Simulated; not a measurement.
The parent structure is Rb in the bcc (W type) structure (space group Im-3m, No. 229; a = 5.748 Å).

The other end (x = 1) is H in the bcc (W type) structure (space group Im-3m, No. 229): 2.93 Å³/atom, gap zero. This monatomic metal is hypothetical: real hydrogen is made of H₂ molecules, and the mixing energy here is not taken against them.

Calculations: r2SCAN/PAW, spin-orbit coupling left out, all without spin polarisation (magnetic states were not tried).

Now apply this change: H replaces 75.0 % of the Rb, ordered in a cell of 4 atoms (starting symmetry P4/mmm) and fully relaxed.

Tabulated Pauling electronegativity and covalent radius: Rb 0.82, 2.20 Å; H 2.20, 0.31 Å.

Starting cell:

```
RbH3
1.0
    0.00000     0.00000    -3.72959
   -3.72959    -3.72959     0.00000
   -3.72959     3.72959     0.00000
Rb H
1 3
Direct
  0.00000   0.00000   0.00000
  0.50000   0.50000   0.00000
  0.50000   0.00000   0.50000
  0.00000   0.50000   0.50000
```

### Question
Estimate the effect on the deviation of the volume from the linear and mixing energy.

### Answer
The deviation of the volume from the linear (Vegard-type) interpolation comes out as -36.9 %; the mixing energy amounts to +0.13 eV/atom (to 0.01 eV only: unlike meshes or grids).

The cell doesn't stay bcc: it relaxes to a nearly cubic, fcc-like arrangement of the Cu₃Au type (a = 4.00 Å, c = 4.08 Å), and both values include this change of lattice.

These are small, hypothetical ordered cells, not random alloys or known hydrides; other orderings at the same x differ. Relaxations can't break the symmetry they start with, and stability was not tested.
